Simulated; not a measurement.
Base system: As in the A7 type structure (space group R-3m, No. 166; a = 3.761 Å, c = 10.734 Å (hexagonal axes); layered).

Calculations: unnamed code, r2SCAN+rVV10, PAW, cutoff 500 eV, no spin-orbit coupling.

Base values:

| Quantity | Result |
|---|---|
| Lattice parameter a | 3.761 Å |

One thing is altered: the layers are restacked (one layer a cell, next layer shifted by a/√3 one way, start R-3m; a/√3 is a third of the long diagonal of a hexagonal layer's cell, and shifts in brackets are in units of the in-plane vectors) and relaxed.

Starting cell:

```
CELL_PARAMETERS angstrom
     -1.88053    -3.25717     0.00000
     -3.76105     0.00000     0.00000
     -1.88053    -1.08572    -3.57784
ATOMIC_POSITIONS crystal
  As 0.33333 0.33333 0.00000
  As 0.11866 0.11866 0.64401
```

Problem. What does the calculation give for the energy relative to the base after the change?

Solution. The energy goes up by 0.04 eV/atom (to 0.01 eV only: unlike meshes or grids).

Problem. What happens to the lattice parameter a?

Solution. The lattice parameter a falls by 0.200 Å, from 3.761 Å to 3.561 Å.

Problem. Estimate the gap between layers after the change.

Solution. The gap between layers is 4.03 Å.

The relaxed cell is still R-3m, with facing atoms of neighbouring layers directly over each other. No phonon test of stability was made, so the layers may prefer to slide.
